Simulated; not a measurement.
Start of a relaxation of (BaS)7/(NaI)7 rock salt (110) superlattice on BaS:

```yaml
crystal:
  lattice:
    - [4.54567, 0.00000, 0.00000]
    - [0.00000, 6.42861, 0.00000]
    - [0.00000, 0.00000, 32.15516]
  atoms:
    - { symbol: Ba, position: [0.00000, 0.00000, 0.00000] }
    - { symbol: S, position: [0.00000, 0.50000, 0.00000] }
    - { symbol: Ba, position: [0.50000, 0.50000, 0.07068] }
    - { symbol: S, position: [0.50000, 0.00000, 0.07068] }
    - { symbol: Ba, position: [0.00000, 0.00000, 0.14137] }
    - { symbol: S, position: [0.00000, 0.50000, 0.14137] }
    - { symbol: Ba, position: [0.50000, 0.50000, 0.21205] }
    - { symbol: S, position: [0.50000, 0.00000, 0.21205] }
    - { symbol: Ba, position: [0.00000, 0.00000, 0.28273] }
    - { symbol: S, position: [0.00000, 0.50000, 0.28273] }
    - { symbol: Ba, position: [0.50000, 0.50000, 0.35342] }
    - { symbol: S, position: [0.50000, 0.00000, 0.35342] }
    - { symbol: Ba, position: [0.00000, 0.00000, 0.42410] }
    - { symbol: S, position: [0.00000, 0.50000, 0.42410] }
    - { symbol: Na, position: [0.50000, 0.50000, 0.49553] }
    - { symbol: I, position: [0.50000, 0.00000, 0.49553] }
    - { symbol: Na, position: [0.00000, 0.00000, 0.56770] }
    - { symbol: I, position: [0.00000, 0.50000, 0.56770] }
    - { symbol: Na, position: [0.50000, 0.50000, 0.63988] }
    - { symbol: I, position: [0.50000, 0.00000, 0.63988] }
    - { symbol: Na, position: [0.00000, 0.00000, 0.71205] }
    - { symbol: I, position: [0.00000, 0.50000, 0.71205] }
    - { symbol: Na, position: [0.50000, 0.50000, 0.78422] }
    - { symbol: I, position: [0.50000, 0.00000, 0.78422] }
    - { symbol: Na, position: [0.00000, 0.00000, 0.85640] }
    - { symbol: I, position: [0.00000, 0.50000, 0.85640] }
    - { symbol: Na, position: [0.50000, 0.50000, 0.92857] }
    - { symbol: I, position: [0.50000, 0.00000, 0.92857] }
```

Method: PBE (plane waves to 420 eV, PAW). Scalar-relativistic, without spin–orbit coupling. Its k-point mesh 5×4×1, Fermi–Dirac width 0.01 eV.

Held fixed: cell quantities a, b, angles; free forces relaxed under 0.02 eV/Å.

### Question
What does it relax into, and how much energy is released?

### Answer
The energy falls by 0.692 eV, and the end has space group Pmmm, which the start had and the run cannot lower.

```yaml
crystal:
  lattice:
    - [4.54567, 0.00000, 0.00000]
    - [0.00000, 6.42861, 0.00000]
    - [0.00000, 0.00000, 32.47761]
  atoms:
    - { symbol: Ba, position: [0.00000, 0.00000, 0.00497] }
    - { symbol: S, position: [0.00000, 0.50000, 0.00297] }
    - { symbol: Ba, position: [0.50000, 0.50000, 0.07066] }
    - { symbol: S, position: [0.50000, 0.00000, 0.07155] }
    - { symbol: Ba, position: [0.00000, 0.00000, 0.14255] }
    - { symbol: S, position: [0.00000, 0.50000, 0.14227] }
    - { symbol: Ba, position: [0.50000, 0.50000, 0.21205] }
    - { symbol: S, position: [0.50000, 0.00000, 0.21205] }
    - { symbol: Ba, position: [0.00000, 0.00000, 0.28155] }
    - { symbol: S, position: [0.00000, 0.50000, 0.28183] }
    - { symbol: Ba, position: [0.50000, 0.50000, 0.35344] }
    - { symbol: S, position: [0.50000, 0.00000, 0.35255] }
    - { symbol: Ba, position: [0.00000, 0.00000, 0.41913] }
    - { symbol: S, position: [0.00000, 0.50000, 0.42113] }
    - { symbol: Na, position: [0.50000, 0.50000, 0.48122] }
    - { symbol: I, position: [0.50000, 0.00000, 0.50076] }
    - { symbol: Na, position: [0.00000, 0.00000, 0.57304] }
    - { symbol: I, position: [0.00000, 0.50000, 0.56507] }
    - { symbol: Na, position: [0.50000, 0.50000, 0.63758] }
    - { symbol: I, position: [0.50000, 0.00000, 0.64125] }
    - { symbol: Na, position: [0.00000, 0.00000, 0.71205] }
    - { symbol: I, position: [0.00000, 0.50000, 0.71205] }
    - { symbol: Na, position: [0.50000, 0.50000, 0.78652] }
    - { symbol: I, position: [0.50000, 0.00000, 0.78285] }
    - { symbol: Na, position: [0.00000, 0.00000, 0.85106] }
    - { symbol: I, position: [0.00000, 0.50000, 0.85903] }
    - { symbol: Na, position: [0.50000, 0.50000, 0.94288] }
    - { symbol: I, position: [0.50000, 0.00000, 0.92334] }
```
